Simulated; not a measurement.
Cell and atoms of molten Zr20O42Ti: The frame is taken from the liquid, at a set temperature of 3300 K (mean kinetic temperature of the stretch 3536 K), run with the CHGNet potential and a short-range wall. O atoms were pushed apart under 1.9 Å during the dynamics, to hinder bonds among them. The volume is set by the preparation, not predicted. It is a model cell: composition and starting density were chosen by hand, and all elements were melted together. The stretch lasted under a few ps.

```
TiZr20O42
1.0
    9.32345     0.00000     0.00000
    0.00000     9.32345     0.00000
    0.00000     0.00000     9.32345
Zr O Ti
20 42 1
Direct
  0.20128   0.85296   0.79826
  0.79136   0.34750   0.90848
  0.93144   0.72186   0.97832
  0.78027   0.99666   0.23628
  0.01675   0.30440   0.39306
  0.10234   0.22643   0.06712
  0.59662   0.99925   0.65841
  0.32049   0.18065   0.71262
  0.34290   0.42689   0.48605
  0.65491   0.49896   0.21882
  0.46275   0.53581   0.82071
  0.11810   0.99090   0.42914
  0.45065   0.74042   0.42892
  0.50145   0.14583   0.30417
  0.32588   0.72064   0.12429
  0.06290   0.50172   0.73672
  0.90489   0.06275   0.76551
  0.01098   0.62289   0.28900
  0.77529   0.71220   0.57165
  0.74040   0.32170   0.55170
  0.26154   0.14093   0.15588
  0.77006   0.93300   0.58813
  0.48415   0.26922   0.54764
  0.74623   0.31964   0.13576
  0.96958   0.07166   0.28368
  0.22439   0.62260   0.83497
  0.22766   0.66845   0.31612
  0.84803   0.58241   0.09889
  0.61722   0.48723   0.93904
  0.50895   0.54181   0.38323
  0.55188   0.77496   0.62556
  0.25928   0.19324   0.46469
  0.95651   0.82741   0.78532
  0.86493   0.56440   0.82455
  0.25516   0.87367   0.61394
  0.42471   0.32613   0.27592
  0.91654   0.12998   0.99718
  0.09117   0.69315   0.10550
  0.99535   0.62798   0.56202
  0.11383   0.38117   0.21285
  0.11775   0.06956   0.83098
  0.96795   0.82674   0.37544
  0.68784   0.68329   0.39987
  0.47100   0.56300   0.08918
  0.49463   0.82322   0.20768
  0.66562   0.09810   0.40828
  0.45673   0.03290   0.81958
  0.27486   0.90723   0.32335
  0.97640   0.12930   0.56188
  0.63855   0.51183   0.68923
  0.70878   0.18583   0.74353
  0.91083   0.35861   0.68146
  0.84870   0.45662   0.32854
  0.23751   0.91174   0.02385
  0.71606   0.91872   0.82337
  0.45747   0.72881   0.88698
  0.59867   0.07191   0.11432
  0.27075   0.37423   0.72919
  0.03444   0.37937   0.91114
  0.36074   0.59080   0.59088
  0.74577   0.83668   0.08601
  0.09176   0.40160   0.53583
  0.54243   0.88850   0.00053
```

All values below come from PBE, scalar-relativistic without spin-orbit coupling (plane waves to 420 eV, PAW). Sampling: the zone centre alone; Fermi-Dirac width 0.1 eV; no spin polarisation.

Q: What static pressure (without the ions' kinetic part) does the frame have on this sampling and cutoff?

A: 2.76 GPa

Q: Which atoms bear the largest forces, and how large is the r.m.s. force component?

A: Zr14 (9.22 eV/Å along [-0.90, 0.06, -0.43]), O52 (5.75 eV/Å along [-0.85, -0.47, -0.22]), Zr1 (5.45 eV/Å along [-0.25, -0.31, 0.92]), O56 (5.08 eV/Å along [0.18, 0.91, 0.38]), Zr19 (4.96 eV/Å along [0.59, 0.03, 0.81]), O29 (4.86 eV/Å along [0.70, -0.70, 0.10]), Zr9 (4.78 eV/Å along [-0.18, -0.55, -0.81]), O62 (4.77 eV/Å along [0.88, 0.47, 0.04]). The r.m.s. component is 1.94 eV/Å.
